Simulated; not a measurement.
Some atoms of an NVE trajectory of LiF (rock salt), cell Li32F32, begun in the crystal structure [in the run: it stayed crystalline; mean temperature 881 K (target 840 K); density 2.42 g/cm³, volume +9 % from the start crystal's]; time step 1.5 fs, velocity Verlet. Calculation: r2SCAN (plane waves, PAW). On the run's last frame a denser k-mesh moved the forces by 0.003 eV/Å rms, the static pressure by -0.09 GPa and the free energy by -1 meV/atom, which is about how far such values are converged.

| atom | mass (u) | x y z (Å) | v (Å/fs) | F (eV/Å) |
|---|---|---|---|---|
| F13 | 18.998 | 2.08114 -0.31697 4.25459 | -0.009724 -0.005006 -0.007231 | -0.4601 1.2488 0.5278 |
| F15 | 18.998 | -0.05049 0.20678 6.59529 | -0.004395 -0.008174 0.003418 | -0.2798 -1.0309 -0.4657 |
| F47 | 18.998 | 3.85174 -0.17547 6.50907 | 0.008167 0.002788 -0.004571 | 0.3777 0.4803 0.5338 |
| F62 | 18.998 | 6.14119 6.27798 6.71987 | 0.001218 0.004717 0.001073 | 0.1971 -0.0865 -0.3186 |

Q: Give their positions one step later.

A: x' = x + vΔt + FΔt²/(2m), with 1 eV/(Å·u) = 0.0096485 Å/fs².
| atom | x' y' z' (Å) |
|---|---|
| F13 | 2.06629 -0.32377 4.24404 |
| F15 | -0.05724 0.19393 6.60015 |
| F47 | 3.86421 -0.17102 6.50252 |
| F62 | 6.14313 6.28500 6.72129 |
